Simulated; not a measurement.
```yaml
crystal:
  lattice:
    - [0.00000, 5.46938, 5.46938]
    - [5.46938, 0.00000, 5.46938]
    - [5.47017, 5.47017, -0.00079]
  atoms:
    - { symbol: Zn, position: [0.01094, 0.01094, 0.99687] }
    - { symbol: Zn, position: [0.00360, 0.00360, 0.48919] }
    - { symbol: Zn, position: [0.01094, 0.48124, 0.99687] }
    - { symbol: Zn, position: [0.00856, 0.49378, 0.50387] }
    - { symbol: Zn, position: [0.48124, 0.01094, 0.99687] }
    - { symbol: Zn, position: [0.49378, 0.00856, 0.50387] }
    - { symbol: Ga, position: [0.49804, 0.49804, 0.00588] }
    - { symbol: Zn, position: [0.49378, 0.49378, 0.50387] }
    - { symbol: P, position: [0.12332, 0.12332, 0.13004] }
    - { symbol: S, position: [0.12329, 0.12329, 0.62549] }
    - { symbol: S, position: [0.12770, 0.62497, 0.12235] }
    - { symbol: S, position: [0.12329, 0.62794, 0.62549] }
    - { symbol: S, position: [0.62497, 0.12770, 0.12235] }
    - { symbol: S, position: [0.62794, 0.12329, 0.62549] }
    - { symbol: S, position: [0.62497, 0.62497, 0.12235] }
    - { symbol: S, position: [0.62362, 0.62362, 0.62914] }
```

The mixing enthalpy is taken against the end members in the zinc blende type, relaxed in the same cell and mesh.

Levels used, each named beside its values: PBE (plane waves to 420 eV, PAW); HSE06 (plane waves to 420 eV, PAW). Geometries and values that name no level are of the first. No spin–orbit coupling; PBE gaps are too small against experiment. Its k-point mesh 4×4×4, Fermi–Dirac width 0.01 eV. HSE06 ran on meshes of its own (3×3×3); its edges and gaps are taken over the mesh and over extra points off it, mostly where PBE has its edges.

Give the composition and order of this alloy cell, and its volume, bond lengths, mixing enthalpy and gap.

A 16-atom cell of (Ga,Zn)(P,S) started in the zinc blende structure, site fractions Ga 0.125, Zn 0.875, P 0.125, S 0.875, short-range order -0.14 among the nearest mixed sites of the first mixed sublattice (0 is random, a negative value favours unlike neighbours), space group R3m at the end, an ordered arrangement that its symmetry holds.
The volume per atom is 20.46 Å³ and the S–Zn bonds (within 1.22 times the sum of covalent radii) is 2.391 Å on average, from 2.341 to 2.440 (24). The P–Zn bonds (within 1.22 times the sum of covalent radii) is 2.264 Å on average, from 2.262 to 2.269 (4). The Ga–S bonds (within 1.22 times the sum of covalent radii) is 2.349 Å on average, from 2.339 to 2.380 (4) and the mixing enthalpy per site of the first mixed sublattice comes out as 129 meV. The departure of the mean lattice parameter from Vegard's line is +0.3 %. The PBE gap over the mesh and listed points off it comes out as 0.67 eV and the HSE06 gap (3×3×3 mesh) comes out as 1.65 eV.
